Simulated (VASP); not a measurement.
## MgH2: band gap against strain

MgH2 (rutile, P4_2/mnm, 10.155 Å³/atom and stress up to 0.11 GPa in the relaxed cell, c along z) under an equal strain ε along all three axes. PBE in VASP (plane waves, PAW), 480 eV, 8×8×10 Γ-centred mesh, Gaussian smearing 0.05 eV; ions are relaxed, or left where forces stay under 0.02 eV/Å, within the symmetry of each cell. Gaps are the smallest on the run's k-mesh, which can miss an edge that lies off it, without spin-orbit coupling; in all rows the valence edge lies at about 0.4 Å⁻¹ from Γ and the conduction edge at about 1.3 Å⁻¹ from Γ.

Here s stands for strain and Eg for gap.

```
strain (%)  gap (eV)
----------  --------
0.00            3.77
0.50            3.74
1.00            3.71
1.50            3.68
3.00               ?
```

Fit Eg against s with a straight line, and predict the withheld value at s = 3.00.

Means: s 0.75000, Eg 3.725. About the means, the sum of products is -0.075000 and the sum of squares of s is 1.2500; the slope is their ratio. Least squares gives Eg = 3.770 - 0.0600·s. Residuals (row less fit): 0.000, 0.000, 0.000, 0.000; standard error 0.000 (degrees of freedom: 2). Over these rows the gap moves by about -6 eV per unit strain, or -2.0 eV per unit of ln V. At the withheld row, Eg = 3.770 - 0.0600 × 3.0 = 3.590 eV. The calculation gives 3.58 eV, 0.010 eV below the prediction (5.3 % of the range of Eg with the withheld row included). The row lies outside the fitted rows, so this is an extrapolation. The scatter of the fitted rows lies at the last printed digit.

Rows are the converged runs of the series near zero and its far end, less any whose ions stayed unrelaxed beside relaxed ones; series whose fitted rows scatter by over a few per cent of the range, as at a crossing or softening among them, aren't shown in this form. Most that stay on the fit to the last digits aren't either.
